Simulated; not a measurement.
Consider Re in the hcp (Mg type) structure (space group P6_3/mmc, No. 194; a = 2.775 Å, c = 4.483 Å). Axes: x lies along a and z along c of the hexagonal cell.

(Cell as relaxed with PBE.)

Levels (PAW): PBE (420 eV, no spin-orbit coupling); r2SCAN (500 eV, scalar-relativistic without spin-orbit coupling).

Each level relaxes its own structure.

```
base                      PBE    r2SCAN
-------------------  --------  --------
volume per atom      14.95 Å³  14.70 Å³
lattice parameter a   2.775 Å   2.758 Å
band gap                 zero      zero
```

Now apply this change: a free-standing slab of 5 layers (5 atoms, 1 a layer) is cut normal to the z axis, with 15 Å of vacuum and the in-plane cell held at bulk.

```tsv
quantity	PBE	r2SCAN
shortest interatomic distance	2.667 Å	(withheld)
excess energy per area of both faces (slab less bulk energy over the cell's area: twice a surface energy) (uncertain by up to 0.1 J/m²)	5.4 J/m²	(withheld)
```

Predict the r2SCAN column.


- shortest interatomic distance, r2SCAN: 2.649 Å
- excess energy per area of both faces (slab less bulk energy over the cell's area: twice a surface energy) (uncertain by up to 0.1 J/m²), r2SCAN: 5.7 J/m²

PBE's shortest interatomic distance lies 0.018 Å above r2SCAN's (0.7 %); PBE's excess energy per area of both faces lies 0.3 J/m² below r2SCAN's. Neither level is exact; r2SCAN is the comparison here, not a measurement.

The excess energy carries the mismatch between the slab's and the bulk's meshes. Whether these cells are dynamically stable was not tested. The final runs are not spin-polarised.
